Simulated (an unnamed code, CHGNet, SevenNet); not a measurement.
**Formation enthalpy of rock-salt LuN at several levels of theory**

No measured value is used here. The values are static-lattice energies at 0 K. For PBE, a second code gives a value lower than the unnamed code's by about 0.08 eV per N atom, so small differences between codes' rows mean little.

| level (code) | value (eV/atom) |
|---|---|
| CHGNet 0.3.0 (CHGNet) | -2.053 |
| SevenNet-0 (SevenNet) | -1.924 |
| SevenNet-l3i5 (SevenNet) | -1.914 |
| LDA (unnamed code) | -2.157 |
| PBE (unnamed code) | -1.755 |
| PBEsol (unnamed code) | -1.935 |
| PBE-D3(BJ) (unnamed code) | -1.909 |
| PBE-D4 (unnamed code) | -1.943 |
| rVV10 (unnamed code) | -1.883 |

Density-functional levels without +SOC have no spin–orbit coupling, which shifts binding energies of heavy elements. CHGNet 0.3.0, SevenNet-0, SevenNet-l3i5: a reference is a gas molecule, outside the model's training data. CHGNet 0.3.0: the energies of CHGNet 0.3.0 hold corrections fitted to measured formation enthalpies. Each level is taken at its own relaxed cell. The unnamed code's density-functional and Hartree–Fock values are scalar-relativistic unless marked +SOC, with PAW data made under PBE.

Machine-learned potentials (CHGNet 0.3.0, SevenNet-0, SevenNet-l3i5) are trained on DFT data, which may include these solids.

The unnamed code is a program for electronic structure.
